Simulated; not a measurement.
Cell and atoms of molten Ni24Si24: The frame is taken from the liquid, at a set temperature of 2600 K (mean kinetic temperature of the stretch 2778 K), run with the CHGNet potential and a short-range wall. The volume is set by the preparation, not predicted. It is a model cell: composition and starting density were chosen by hand, and all elements were melted together. Levels lie close to the Fermi energy in this frame, and no moments were tried. The stretch lasted under a few ps.

```xyz
48
Lattice="8.5123 0.0000 0.0000 0.0000 8.5123 0.0000 0.0000 0.0000 8.5123" Properties=species:S:1:pos:R:3 pbc="T T T"
Ni     2.7778     2.6904     7.8664
Ni     8.3534     6.2746     8.2208
Ni     3.1279     1.5559     1.3113
Ni     7.1485     7.3046     4.2351
Ni     7.3857     1.8821     0.0145
Ni     5.7418     4.8488     5.7293
Ni     7.8581     4.3449     1.5936
Ni     2.2583     5.9811     4.0247
Ni     7.0051     1.7695     4.1670
Ni     4.2206     3.2581     2.4470
Ni     6.2190     2.0419     1.9127
Ni     4.4786     7.2135     3.8469
Ni     4.4022     2.3601     4.9023
Ni     3.8631     7.0149     6.5651
Ni     2.3822     6.8062     8.4818
Ni     8.2617     4.4761     6.2514
Ni     2.5605     0.9601     3.6217
Ni     2.1085     3.4120     3.6231
Ni     4.8649     6.9795     0.8265
Ni     0.9290     6.1959     1.7406
Ni     0.6632     0.2477     0.7026
Ni     2.1136     5.0382     6.6160
Ni     5.8016     0.2234     7.5700
Ni     0.4838     0.1988     5.4247
Si     2.4436     3.9300     1.2597
Si     4.0098     5.1556     7.8113
Si     7.7601     8.1291     7.1550
Si     2.4750     8.3394     5.3338
Si     0.2392     8.0251     3.2282
Si     3.8485     4.5368     4.5611
Si     4.1408     5.6632     2.3775
Si     7.0457     0.1996     1.2356
Si     2.6727     7.7803     2.0483
Si     6.5175     3.7654     3.5482
Si     0.2937     6.4133     5.7598
Si     0.1000     4.6608     3.8298
Si     0.5455     2.1500     2.3871
Si     5.8648     0.0661     5.2356
Si     8.1325     1.9539     5.9630
Si     2.1465     2.1364     5.6310
Si     5.9910     6.7477     7.2310
Si     6.5903     6.3571     1.9587
Si     0.8971     3.6845     7.9113
Si     7.0951     4.0090     8.2856
Si     6.0324     2.7509     6.2475
Si     4.8107     0.4743     2.1268
Si     4.9524     2.4908     0.0368
Si     2.7489     0.3546     7.9796
```

Calculation: PBE, scalar-relativistic without spin-orbit coupling (plane waves to 420 eV, PAW). Sampling: one k-point at (1/4, 1/4, 1/4); Fermi-Dirac width 0.1 eV; no spin polarisation. One k-point is coarse where levels lie close to the Fermi energy, as here: forces can move by some tenths of an eV/Å on a denser mesh.

Problem. What static pressure (without the ions' kinetic part) does the frame have on this sampling and cutoff?

Solution. 6.31 GPa

Problem. Give the forces on the atoms.

Solution. 
```tsv
atom	Fx	Fy	Fz
Ni1	0.80	0.21	-1.82
Ni2	-0.59	-1.16	-1.06
Ni3	-1.64	-0.53	0.34
Ni4	-1.16	-2.68	0.02
Ni5	1.89	0.53	-3.02
Ni6	0.02	1.43	-0.17
Ni7	0.91	0.12	1.93
Ni8	-0.52	0.36	-0.05
Ni9	-0.21	-2.16	-0.73
Ni10	0.94	1.17	1.08
Ni11	0.29	2.55	1.58
Ni12	-0.07	1.36	0.92
Ni13	-0.19	-0.61	-0.93
Ni14	0.08	0.68	-1.07
Ni15	-0.26	-0.72	0.50
Ni16	-1.83	-1.26	-0.42
Ni17	0.06	0.78	-1.72
Ni18	-0.75	-0.15	0.00
Ni19	-0.56	0.95	-1.31
Ni20	0.39	0.08	2.20
Ni21	1.01	-0.65	0.53
Ni22	0.20	0.37	-1.05
Ni23	-2.40	2.93	0.47
Ni24	-1.56	-1.41	-1.75
Si25	-0.76	0.61	0.58
Si26	0.55	-0.81	0.75
Si27	3.15	1.72	1.04
Si28	3.53	-3.39	1.52
Si29	2.49	0.76	-2.34
Si30	0.22	0.39	0.62
Si31	-0.54	-2.02	-0.67
Si32	-0.18	-2.78	0.48
Si33	-0.68	-0.72	0.04
Si34	-1.83	0.84	-0.35
Si35	1.50	1.50	-0.62
Si36	1.84	0.80	0.45
Si37	-0.49	-0.32	-0.01
Si38	-2.52	1.34	0.82
Si39	1.07	2.85	2.20
Si40	-0.30	1.09	0.50
Si41	-0.24	-4.21	0.13
Si42	1.72	-0.60	0.86
Si43	-0.77	-0.28	0.88
Si44	-2.40	1.78	-2.75
Si45	-0.18	-0.50	0.85
Si46	-0.49	-0.80	1.65
Si47	0.11	0.31	0.22
Si48	0.38	0.24	-1.33
```
(forces in eV/Å)
